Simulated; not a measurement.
A structure of (Ni,Pt)Ge alloy cell Ni3PtGe4 (MnP type start) off equilibrium:

```yaml
crystal:
  lattice:
    - [-5.26381, 3.72230, 0.01429]
    - [5.23728, 3.67836, 0.00251]
    - [0.01854, -3.71435, -6.07480]
  atoms:
    - { symbol: Ge, position: [0.68736, 0.47983, 0.41049] }
    - { symbol: Ge, position: [0.18842, 0.94605, 0.40788] }
    - { symbol: Ge, position: [0.81264, 0.02017, 0.58951] }
    - { symbol: Ge, position: [0.31158, 0.55395, 0.59212] }
    - { symbol: Ge, position: [0.74263, 0.45287, 0.91219] }
    - { symbol: Ge, position: [0.22272, 0.91574, 0.90183] }
    - { symbol: Ge, position: [0.75737, 0.04713, 0.08781] }
    - { symbol: Ge, position: [0.27728, 0.58426, 0.09817] }
    - { symbol: Ni, position: [0.52738, 0.02932, 0.29867] }
    - { symbol: Ni, position: [0.98758, 0.50295, 0.27305] }
    - { symbol: Ni, position: [0.97262, 0.47068, 0.70133] }
    - { symbol: Ni, position: [0.51242, 0.99705, 0.72695] }
    - { symbol: Ni, position: [0.77480, 0.76818, 0.78429] }
    - { symbol: Pt, position: [0.28144, 0.27319, 0.78459] }
    - { symbol: Ni, position: [0.72520, 0.73182, 0.21571] }
    - { symbol: Pt, position: [0.21856, 0.22681, 0.21541] }
```

Level of theory: PBE (plane waves to 420 eV, PAW). No spin–orbit coupling; the runs are not spin-polarised. Its k-point mesh 6×6×6, Fermi–Dirac width 0.05 eV.

**Question.** What forces act on the atoms (eV/Å, in the order given), and what is the pressure?

**Answer.** 
```csv
atom,Fx,Fy,Fz
Ge1,0.211,-0.006,-0.125
Ge2,0.383,0.075,0.020
Ge3,-0.211,0.006,0.125
Ge4,-0.383,-0.075,-0.020
Ge5,-0.244,-0.109,-0.078
Ge6,-0.136,0.217,-0.108
Ge7,0.244,0.109,0.078
Ge8,0.136,-0.217,0.108
Ni9,-0.087,0.030,0.049
Ni10,-0.145,0.085,-0.093
Ni11,0.087,-0.030,-0.049
Ni12,0.145,-0.085,0.093
Ni13,0.190,-0.053,-0.117
Pt14,0.191,-0.171,-0.244
Ni15,-0.190,0.053,0.117
Pt16,-0.191,0.171,0.244
```

Pressure: 0.95 GPa.
